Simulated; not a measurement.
**HfO2: response to strain**

Consider HfO₂ in the fluorite structure (space group Fm-3m, No. 225; a = 5.001 Å). Axes: x, y, z lie along the cube axes.

Strains are applied to the cell and any free atomic positions relax.

The values are results of LDA (PAW, without spin-orbit coupling), not measurements.

Problem. Only one of these has a direct gap. Which?
(A) uniaxial strain ε_zz = −1.50 %
(B) uniaxial strain ε_zz = +1.50 %
(C) uniaxial strain ε_zz = −2.00 %
(D) uniaxial strain ε_zz = +2.50 %
(E) uniaxial strain ε_zz = +3.00 %

Solution. B, uniaxial strain ε_zz = +1.50 %. Computed: uniaxial strain ε_zz = +2.50 %: indirect, X → Γ; uniaxial strain ε_zz = −1.50 %: indirect, M → X; uniaxial strain ε_zz = −2.00 %: indirect, M → Γ; uniaxial strain ε_zz = +1.50 %: direct at X; uniaxial strain ε_zz = +3.00 %: indirect, X → Γ

With Hf present, leaving out spin-orbit coupling can change the band edges. Stability against distortions was not tested. This is not the structure that HfO2 has at room temperature and ambient pressure. k-point labels follow each cell's own Brillouin zone.
